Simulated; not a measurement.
Defect: Pd vacancy in YPd3 (Pm-3m), neutral cell. These are PBE, PAW (plane waves to 420 eV) values and carry that method's errors.

32-site cell at the relaxed PBE lattice, a 2×2×2 k-point mesh shifted by half a step, smearing 0.10 eV, spin-restricted, no finite-size correction. Static, classical nuclei. Forms of the defect that were not tried may lie lower.

Barriers: single points on a 4×4×4 k-point mesh shifted by half a step at the bands' geometries (they differ from the bands' own by up to 0.10 eV, and are uncertain by about as much).

Relaxed starting cell (atoms counted from 1):

```
CELL_PARAMETERS angstrom
      8.25669     0.00000     0.00000
      0.00000     8.25669     0.00000
      0.00000     0.00000     8.25669
ATOMIC_POSITIONS crystal
  Y  0.00429 0.00572 0.00177
  Y  0.99694 0.99821 0.50175
  Y  0.00434 0.49473 0.00178
  Y  0.99693 0.50224 0.50178
  Y  0.49358 0.00584 0.00167
  Y  0.50088 0.99827 0.50167
  Y  0.49347 0.49483 0.00182
  Y  0.50103 0.50225 0.50170
  Pd 0.24892 0.25035 0.50166
  Pd 0.24889 0.75033 0.00175
  Pd 0.24901 0.75018 0.50182
  Pd 0.74886 0.25032 0.00173
  Pd 0.74893 0.25022 0.50177
  Pd 0.74881 0.75028 0.00172
  Pd 0.74898 0.75026 0.50167
  Pd 0.99945 0.25019 0.25398
  Pd 0.99939 0.25015 0.74940
  Pd 0.99885 0.75027 0.24869
  Pd 0.99880 0.75024 0.75492
  Pd 0.49841 0.25032 0.25406
  Pd 0.49834 0.25047 0.74926
  Pd 0.49895 0.75028 0.24865
  Pd 0.49898 0.75026 0.75478
  Pd 0.24899 0.00095 0.25403
  Pd 0.24885 0.00107 0.74927
  Pd 0.24897 0.49957 0.25399
  Pd 0.24887 0.49947 0.74943
  Pd 0.74872 0.00019 0.24861
  Pd 0.74889 0.00009 0.75478
  Pd 0.74897 0.50044 0.24864
  Pd 0.74892 0.50045 0.75484
```

End state 1 differs by these moves (Å; atoms that move under 0.08 Å are left out):

| atom | element | Δx | Δy | Δz |
|---|---|---|---|---|
| 21 | Pd | -2.08 | 0.00 | 2.08 |

Problem. Give the forward and backward barriers to end state 1 at the level PBE, PAW.

Solution. forward 0.80 eV, backward 0.80 eV; at the saddle point atom 21 has neighbours 2 Pd at 2.64, 2 Pd at 2.78; 2 Y at 2.88 Å. The saddle point's order was not checked, and it lies on a symmetry element of the cell, where a band can be held.
